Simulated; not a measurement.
A calculation on SrHfO3 (I4/mcm, No. 140, 10 atoms in the cell; start mp-3721; a measured phase of this formula has another space group) returned lattice constant a 5.789 Å, lattice parameter c 8.350 Å, equilibrium volume per atom 13.99 Å³/atom, formation enthalpy -3.322 eV/atom.

Question: Which level of theory produced these numbers?
A) PBEsol
B) PBE-D4
C) LDA
D) PBE

Answer: D, PBE

The others give: LDA 5.654 Å, 8.206 Å, 13.12 Å³/atom, -3.702 eV/atom; PBEsol 5.715 Å, 8.271 Å, 13.51 Å³/atom, -3.416 eV/atom; PBE-D4 5.757 Å, 8.323 Å, 13.79 Å³/atom, -3.424 eV/atom.

Unless a cell is named, each level is at its own relaxed cell (LDA 13.12, PBE 13.99, PBE-D4 13.79, PBEsol 13.51 Å³/atom).

Caveats: a distance lies near a switch of the dispersion term, which can move the cell (PBE-D4); the relaxation could not lower the start's symmetry, so the cell can be a saddle point above a distorted one (LDA, PBEsol, PBE-D4, PBE). The program's density-functional and Hartree–Fock values are scalar-relativistic unless marked +SOC, with PAW data made under PBE.

A start named mp-… is a Materials Project structure, which need not be a measured phase.
